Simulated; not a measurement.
Data:

```
Mg2Ge
1.0
    4.46468     0.00000     0.00000
    2.23234     3.86653     0.00000
    2.23234    -1.28884     3.73499
Mg Ge
2 1
Direct
  0.50130   0.24935   0.74805
  0.49870   0.75065   0.25195
  0.00000   0.00000   0.00000
```

No spin polarisation.

Method: PBE (PAW, without spin-orbit coupling). Settings: 9×9×9 k-points, 0.05 eV Fermi–Dirac smearing.

Q: What band gap does the calculation give?

A: 0.07 eV.

Q: Estimate the mean in-plane stress (compression positive).

A: +2.1 GPa.

Q: Predict the gap character.

A: Indirect, Γ → F.

The cells carry an imposed strain or load. No phonon test of stability was made. The cell was made from Mg2Ge in the anti-fluorite structure (space group Fm-3m, No. 225) by this change: biaxial strain −1.67 %, plane normal [111], relaxed out of plane. A zero or small gap of Mg2Ge can be the functional's error rather than a property of the material.
